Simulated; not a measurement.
Starting geometry of a relaxation of a model of amorphous In9Ga9Zn9O38Ge, which was melted and quenched with a machine-learned potential (CHGNet). It is a model cell: composition and starting density were chosen by hand, and all elements were melted together.

```
Ga9In9Zn9GeO38
1.0
    9.42611     0.00000     0.00000
    0.00000     9.42611     0.00000
    0.00000     0.00000     9.42611
In Ga Zn O Ge
9 9 9 38 1
Cartesian
  0.03934   9.42326   3.51810
  1.10862   3.80155   8.18821
  9.38674   6.80720   0.81246
  7.21557   2.81483   8.19527
  6.27434   1.03444   2.94429
  0.04816   1.16156   0.27199
  3.00205   6.46457   8.66371
  8.61979   6.61642   6.95482
  6.25336   8.62756   9.20298
  4.02996   0.25776   7.49846
  7.11290   4.21361   5.24073
  3.35979   5.02699   5.46489
  3.19889   1.60694   2.89048
  2.59549   9.08427   0.96259
  2.36856   4.44883   1.96582
  4.91659   6.82792   1.88336
  1.05876   0.24825   6.70232
  1.10220   2.99313   4.90478
  6.34437   5.53274   8.70559
  4.99366   7.41764   5.80906
  4.88080   2.40666   5.65719
  7.04697   7.35229   3.49478
  7.34377   0.35256   6.21614
  0.18495   5.81011   3.93467
  3.88006   2.48643   9.39202
  8.68270   3.45716   2.27481
  2.91130   7.61718   3.65407
  8.96163   8.62418   6.55200
  2.05240   3.85996   6.23547
  4.85659   7.35751   3.91169
  2.98758   7.23627   1.40474
  4.73045   2.32260   1.83447
  5.08188   4.27302   5.11316
  0.89969   8.62908   0.25943
  2.15074   5.99279   4.36719
  6.51767   5.71812   2.08282
  7.41678   4.76067   7.19707
  6.93795   2.36709   6.09394
  7.75250   6.11614   4.99126
  3.92033   6.15135   6.81892
  9.07961   7.45491   2.82493
  5.66557   8.82222   6.97246
  7.52357   0.80951   8.68714
  0.58912   5.03081   1.95674
  4.21311   2.07487   7.47269
  0.87674   5.99847   8.27273
  2.59200   8.70043   6.96049
  4.49344   1.14954   4.21638
  7.42380   9.27986   4.27893
  8.59496   1.40248   2.20403
  2.26702   1.57804   1.03758
  6.79936   3.25153   3.13549
  2.73446   4.29501   0.05690
  2.21187   3.12970   3.36385
  4.17565   0.02492   9.35297
  8.99451   3.88733   4.43093
  5.86310   3.81248   0.14724
  5.02701   6.77266   9.30890
  6.08796   8.51676   1.88313
  0.89501   1.16957   5.05693
  0.86527   1.71464   7.80449
  4.12264   4.98356   2.32731
  7.73898   7.01647   8.89641
  2.22460   9.29888   2.95890
  8.88110   3.31000   0.07086
  5.64511   4.04933   1.99217
```

Computed with PBE, scalar-relativistic without spin-orbit coupling (plane waves to 420 eV, PAW). Sampling: the zone centre alone; Fermi-Dirac width 0.02 eV; no spin polarisation. The cell may change its shape at fixed volume.

Cut-offs for bonds: In-In 3.12 Å, In-Ga 2.90 Å, In-Zn 2.90 Å, In-O 2.78 Å, In-Ge 2.88 Å, Ga-Ga 2.68 Å, Ga-Zn 2.68 Å, Ga-O 2.48 Å, Ga-Ge 2.66 Å, Zn-Zn 2.68 Å, Zn-O 2.62 Å, Zn-Ge 2.66 Å, O-O 1.58 Å, O-Ge 2.23 Å, Ge-Ge 2.81 Å. Two cations that share two anions don't count as bonded, nor two that share one unless they lie closer than In-In 3.04 Å, In-Ga 2.82 Å, In-Zn 2.82 Å, In-Ge 2.80 Å, Ga-Ga 2.61 Å, Ga-Zn 2.61 Å, Ga-Ge 2.59 Å, Zn-Zn 2.61 Å, Zn-Ge 2.59 Å, Ge-Ge 2.57 Å.

### Question
What does the relaxation do?

### Answer
The energy falls by 16 meV/atom in 22 steps, and the largest force component goes from 0.26 to 0.018 eV/Å. The run converged. Stress components of up to 0.7 GPa stay. Mean coordination at one set of cut-offs (metal atoms count anions alone where O, N, F or Cl are present): In 5.33 to 5.56, Ga 4.67 to 4.67, Zn 4.67 to 4.44, O 3.61 to 3.61, Ge 5.00 to 5.00.

### Question
Which 12 atoms move most, and how (Å, apart from the cell's own change and a common shift)?

### Answer

```
atom     dx     dy     dz
----  -----  -----  -----
O55   -0.67  -0.79  -0.42
O47    0.25   0.38  -0.75
In3   -0.60  -0.06   0.44
Zn20  -0.44   0.46  -0.06
Zn22  -0.05   0.04   0.56
O45    0.35   0.00   0.36
O34   -0.31  -0.19   0.33
O61    0.43  -0.17   0.04
O46    0.19  -0.16  -0.34
Zn26   0.14  -0.14  -0.37
O59   -0.28   0.20  -0.23
O41   -0.08   0.00   0.36
```
